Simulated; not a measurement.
DFT, PBE, plane waves, the program's default PAW files: fcc Cu, atoms displaced (Cu40), 40 atoms. Basis and mesh were picked for this test and aren't claimed converged.

```json
{
 "cell": "3.62, 3.62, 36.15 Å; 90, 90, 90°",
 "distance_to_the_nearest_atom": "2.46 to 2.53 Å",
 "task": "single point",
 "k mesh": "8×8×1",
 "hamiltonian.xc": "pbe",
 "kind_of_files": "paw",
 "scf.occupations.method": "fermi_dirac",
 "scf.occupations.width": "0.1 eV",
 "output.forces": "true",
 "memory maximum (--max-ram)": "200GiB",
 "accuracy": "medium (default)",
 "basis.precision": "auto (default)",
 "basis.xc_grid": "2 (default)",
 "scf.eigensolver.kind": "auto (default)",
 "scf.convergence.dr2_threshold": "4.72416e-07 (default)",
 "scf.lower_state_search": "light (default)",
 "k-points after symmetry": "34",
 "bands_at_the_start": "420",
 "electrons": "760",
 "plane waves at Γ": "9193",
 "cutoff (eV)": "420",
 "FFT grid": "25×25×243",
 "symmetry_operations": "1"
}
```

Hardware: AMD EPYC (Zen 5), 96 cores on 1 socket, no SMT, 12 L3 cache groups.

Each time is the median wall time of two to five repeats, run one at a time on the otherwise empty machine; start-up is included. Processes are pinned to neighbouring cores unless said otherwise. The times hold for this build (release build for x86-64 with AVX-512, one process with threads). Scratch files lie in a memory file system.

All on 88 threads. The candidates, on 88 cores each, agree within 1.0 meV/atom in energy, 10 meV/Å in forces (largest component):
A. scf.mixing.preconditioner = kerker, scf.mixing.algorithm = auto (default)
B. scf.mixing.preconditioner = local_kerker, scf.mixing.algorithm = auto (default)
C. scf.mixing.preconditioner = ldos, scf.mixing.algorithm = auto (default)
D. scf.mixing.preconditioner = auto (default), scf.mixing.algorithm = auto (default)
E. scf.mixing.preconditioner = none, scf.mixing.algorithm = broyden

Task: Which of these settings finishes first?

Result: C and D, at 11 s to 12 s, level within 8 % or the scatter of repeats. At the other end E takes 2.8× as long.

```tsv
candidate	wall time	repeats	SCF iterations
C	11 s	2 runs within 1 %	7
D	12 s	2 runs within 3 %	8
B	15 s	2 runs within 2 %	14
A	16 s	2 runs within 2 %	11
E	30 s	2 runs within 2 %	31
```

From the slowest to the fastest: The largest move is in band solves (diag): 27 s to 9.1 s. The band solves carry the change: the iterations make 558147 against 214476 applications of H to a band, at 0.048 against 0.043 ms of diag time each. As resolved by the program: mixer Broyden against MSR1, preconditioner none against LDOS. In the fastest run the program took: scf.mixing.algorithm MSR1, scf.eigensolver.kind band_cg, --slots 34, --kpoint-pools 1.

Keys are those of the program.
